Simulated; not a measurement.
## Step by step: energy of one form of Ge over another

Consider the energy of one form of Ge over another. The value is E(A) − E(B), in meV per atom.

A: Ge (P6₃/mmc), 8 atoms in the cell; this is a cell whose start was taken from, or built on, an entry of a structure database, and that this text hasn't matched to a measured one.
```xyz
8
Lattice="4.0664 0.0000 0.0000 -2.0332 3.5216 0.0000 0.0000 0.0000 13.3367" Properties=species:S:1:pos:R:3 pbc="T T T"
Ge     0.0000     0.0000     7.9117
Ge     0.0000     0.0000     5.4250
Ge     0.0000     0.0000     1.2433
Ge     0.0000     0.0000    12.0934
Ge     0.0000     2.3477     4.5905
Ge     2.0332     1.1739     8.7462
Ge     2.0332     1.1739    11.2588
Ge     0.0000     2.3477     2.0778
```

B: Ge (diamond, Fd-3m), 2 atoms in the cell. Conventional cell: a = 5.762 Å, b = 5.762 Å, c = 5.762 Å, α = 90.00°, β = 90.00°, γ = 90.00°.

Setting: static, neutral cells (PAW) whose structures rest at the PBE level. The program runs with its PAW set soft_1. Other levels take these structures. The lattices are those relaxed with PBE, so at other levels the solids can be strained. A dispersion term (D3(BJ), or D4 for r2SCAN) was computed beside these levels and is taken off wherever the name lacks it.

Total energies of the cells in eV, at zero smearing width. They compare only within one column; the weights balance every element.

| cell | atoms | weight | r2SCAN |
|---|---|---|---|
| A: Ge (P6₃/mmc) | 8 | +1 | -34423.17755 |
| B: Ge (diamond) | 2 | −4 | -8605.80752 |

r2SCAN: (-34423.17755) − 4 × (-8605.80752) = 0.053 eV; dividing by 8 atoms gives 7 meV/atom.

What follows from the r2SCAN value: Against the thermal energy at 300 K, k_BT = 25.9 meV, the difference of 6.6 meV per atom is 0.25 k_BT. To turn the order at 1000 K, where k_BT = 86.2 meV, the higher one would need 0.077 k_B per atom more entropy.
